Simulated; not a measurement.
Start of a relaxation of (BAs)6/(GaN)6 zinc blende (001) superlattice on BAs (GaN held in this type, which need not be the stable form):

```yaml
crystal:
  lattice:
    - [3.40104, 0.00000, 0.00000]
    - [0.00000, 3.40104, 0.00000]
    - [0.00000, 0.00000, 27.52742]
  atoms:
    - { symbol: B, position: [0.00000, 0.00000, 0.00000] }
    - { symbol: As, position: [0.50000, 0.00000, 0.04367] }
    - { symbol: B, position: [0.50000, 0.50000, 0.08735] }
    - { symbol: As, position: [0.00000, 0.50000, 0.13102] }
    - { symbol: B, position: [0.00000, 0.00000, 0.17469] }
    - { symbol: As, position: [0.50000, 0.00000, 0.21837] }
    - { symbol: B, position: [0.50000, 0.50000, 0.26204] }
    - { symbol: As, position: [0.00000, 0.50000, 0.30571] }
    - { symbol: B, position: [0.00000, 0.00000, 0.34939] }
    - { symbol: As, position: [0.50000, 0.00000, 0.39306] }
    - { symbol: B, position: [0.50000, 0.50000, 0.43673] }
    - { symbol: As, position: [0.00000, 0.50000, 0.48041] }
    - { symbol: Ga, position: [0.00000, 0.00000, 0.52207] }
    - { symbol: N, position: [0.50000, 0.00000, 0.56173] }
    - { symbol: Ga, position: [0.50000, 0.50000, 0.60139] }
    - { symbol: N, position: [0.00000, 0.50000, 0.64105] }
    - { symbol: Ga, position: [0.00000, 0.00000, 0.68071] }
    - { symbol: N, position: [0.50000, 0.00000, 0.72037] }
    - { symbol: Ga, position: [0.50000, 0.50000, 0.76003] }
    - { symbol: N, position: [0.00000, 0.50000, 0.79969] }
    - { symbol: Ga, position: [0.00000, 0.00000, 0.83935] }
    - { symbol: N, position: [0.50000, 0.00000, 0.87901] }
    - { symbol: Ga, position: [0.50000, 0.50000, 0.91867] }
    - { symbol: N, position: [0.00000, 0.50000, 0.95833] }
```

These are PBE (plane waves to 420 eV, PAW) values and carry that method's errors. Scalar-relativistic, without spin–orbit coupling. Its k-point mesh 7×7×1, Fermi–Dirac width 0.01 eV.

Held fixed: cell quantities a, b, angles; free forces relaxed under 0.02 eV/Å.

Q: What does it relax into, and how much energy is released?

A: The energy falls by 2.287 eV, and the end has space group Pmm2, which the start had and the run cannot lower.

```yaml
crystal:
  lattice:
    - [3.40104, 0.00000, 0.00000]
    - [0.00000, 3.40104, 0.00000]
    - [0.00000, 0.00000, 27.42126]
  atoms:
    - { symbol: B, position: [0.00000, 0.00000, 0.99213] }
    - { symbol: As, position: [0.50000, 0.00000, 0.03528] }
    - { symbol: B, position: [0.50000, 0.50000, 0.07874] }
    - { symbol: As, position: [0.00000, 0.50000, 0.12253] }
    - { symbol: B, position: [0.00000, 0.00000, 0.16636] }
    - { symbol: As, position: [0.50000, 0.00000, 0.21016] }
    - { symbol: B, position: [0.50000, 0.50000, 0.25402] }
    - { symbol: As, position: [0.00000, 0.50000, 0.29782] }
    - { symbol: B, position: [0.00000, 0.00000, 0.34174] }
    - { symbol: As, position: [0.50000, 0.00000, 0.38553] }
    - { symbol: B, position: [0.50000, 0.50000, 0.42978] }
    - { symbol: As, position: [0.00000, 0.50000, 0.47243] }
    - { symbol: Ga, position: [0.00000, 0.00000, 0.53383] }
    - { symbol: N, position: [0.50000, 0.00000, 0.57292] }
    - { symbol: Ga, position: [0.50000, 0.50000, 0.61248] }
    - { symbol: N, position: [0.00000, 0.50000, 0.65076] }
    - { symbol: Ga, position: [0.00000, 0.00000, 0.69021] }
    - { symbol: N, position: [0.50000, 0.00000, 0.72861] }
    - { symbol: Ga, position: [0.50000, 0.50000, 0.76791] }
    - { symbol: N, position: [0.00000, 0.50000, 0.80644] }
    - { symbol: Ga, position: [0.00000, 0.00000, 0.84561] }
    - { symbol: N, position: [0.50000, 0.00000, 0.88423] }
    - { symbol: Ga, position: [0.50000, 0.50000, 0.92320] }
    - { symbol: N, position: [0.00000, 0.50000, 0.96212] }
```
